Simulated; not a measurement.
# CsSrF3: pressure series

The reference is CsSrF₃ in the cubic perovskite structure (space group Pm-3m, No. 221; a = 4.765 Å; a cell from a computed database, its experimental status unchecked).

Cell and atoms are relaxed at each pressure.

All numbers come from r2SCAN, no spin-orbit coupling, earlier PAW set.

```json
[
 {"variant": "base", "gap character": "direct at Γ", "density": "4.26 g/cm³", "band gap": "7.17 eV"},
 {"variant": "pressure −2 GPa", "gap character": "indirect, R → Γ", "density": "4.05 g/cm³", "band gap": "6.93 eV"},
 {"variant": "pressure −1 GPa", "gap character": "direct at Γ", "density": "4.16 g/cm³", "band gap": "7.07 eV"},
 {"variant": "pressure 0.3 GPa", "gap character": "direct at Γ", "density": "4.29 g/cm³", "band gap": "7.20 eV"},
 {"variant": "pressure 0.7 GPa", "gap character": "direct at Γ", "density": "4.33 g/cm³", "band gap": "7.23 eV"},
 {"variant": "pressure 1.5 GPa", "gap character": "direct at Γ", "density": "4.39 g/cm³", "band gap": "7.30 eV"},
 {"variant": "pressure 3 GPa", "gap character": "direct at Γ", "density": "4.52 g/cm³", "band gap": "7.40 eV"},
 {"variant": "pressure 5 GPa", "gap character": "direct at Γ", "density": "4.66 g/cm³", "band gap": "7.52 eV"},
 {"variant": "pressure 7.5 GPa", "gap character": "direct at Γ", "density": "4.83 g/cm³", "band gap": "7.65 eV"},
 {"variant": "pressure 10 GPa", "gap character": "direct at Γ", "density": "4.97 g/cm³", "band gap": "7.76 eV"}
]
```

Load acts through the strain it causes; cell and atoms are relaxed under it. No phonon test of stability was made. Competing high-pressure phases were not computed. Many cubic perovskites are stable only at high temperature; tilts and polar distortions were not tested.
